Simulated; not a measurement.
**SiSe2, response to strain**

Take SiSe2 (space group Ibam, No. 72; made of chains) as the base.

```
SiSe2
1.0
   -3.30744     5.63456     2.96628
    3.30744    -5.63456     2.96628
    3.30744     5.63456    -2.96628
Se Si
4 2
Direct
  0.39015   0.31084   0.70100
  0.89015   0.18916   0.07931
  0.10985   0.81084   0.92069
  0.60985   0.68916   0.29900
  0.25000   0.25000   0.00000
  0.75000   0.75000   0.00000
```

Cartesian axes are those of the cell as printed.

Strains are applied to the cell and any free atomic positions relax; under biaxial strain the out-of-plane vector relaxes too; under stress the whole cell relaxes.

Level of theory: PBE, PAW, 420 eV (no spin-orbit coupling).

Notes on the quantities. energy relative to the base: free energy F.

```json
[
 {"change": "base", "band gap": "2.21 eV", "energy relative to the base": "0 meV/atom", "gap character": "indirect, Σ₀–Γ (12 % along) → k = (3/8, 3/8, -3/8) in the run's primitive reciprocal basis", "shortest interatomic distance": "230.2 pm", "width of the top valence band": "0.67 eV"},
 {"change": "biaxial strain −3.83 %, plane normal [001], relaxed out of plane", "band gap": "2.10 eV", "energy relative to the base": "+1.0 meV/atom", "gap character": "indirect, Σ₀–Γ (12 % along) → G₀–X (50 % along)", "shortest interatomic distance": "230.2 pm", "width of the top valence band": "0.71 eV"},
 {"change": "uniaxial strain ε_xx = −5.83 %", "band gap": "2.12 eV", "energy relative to the base": "+0.8 meV/atom", "gap character": "indirect, Σ₀–Γ (12 % along) → G₀–X (50 % along)", "shortest interatomic distance": "230.2 pm", "width of the top valence band": "0.72 eV"},
 {"change": "tensor shear ε_yz = +1.91 %", "band gap": "2.22 eV", "energy relative to the base": "0.0 meV/atom", "gap character": "indirect, Γ–C (87 % along) → k = (3/8, 3/8, -3/8) in the run's primitive reciprocal basis", "shortest interatomic distance": "230.2 pm", "width of the top valence band": "–"},
 {"change": "uniaxial stress, 2 GPa tension along z", "band gap": "2.26 eV", "energy relative to the base": "+6.5 meV/atom", "gap character": "–", "shortest interatomic distance": "231.4 pm", "width of the top valence band": "0.68 eV"}
]
```

A biaxial case was relaxed in a doubled cell and then solved in the primitive one. Beyond what the load breaks, stability against distortions was not tested. No dispersion term is included, though the crystal is made of layers, chains or molecules, so its spacings can come out too wide. Labels are those of the standard path for the cell's own space group.
